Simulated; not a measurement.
Here is the system:

```
CELL_PARAMETERS angstrom
      2.83346     0.00000     0.00000
      0.00000     2.83346     0.00000
      0.00000     0.00000    15.00000
ATOMIC_POSITIONS crystal
  H  0.25000 0.75000 0.50000
  Li 0.75000 0.25000 0.50000
```

No spin polarisation.

Method: PBE (plane waves to 420 eV, PAW, without spin-orbit coupling). Γ-centred 12×12×1 mesh, Fermi–Dirac width 0.05 eV. The cell is a slab with vacuum along z.

Q: Predict the band gap and smallest direct gap.

A: Band gap: 1.53 eV
Smallest direct gap: 4.78 eV

Gaps are read on the SCF mesh and a high-symmetry path. Whether these cells are dynamically stable was not tested. The cell was made from LiH in the rock salt structure (space group Fm-3m, No. 225) by this change: a free-standing slab of 1 layer (2 atoms, 2 a layer) is cut normal to the z axis, with 15 Å of vacuum and the in-plane cell held at bulk; forces were under the threshold from the start, so the atoms kept their bulk positions.

The program is an electronic-structure code.
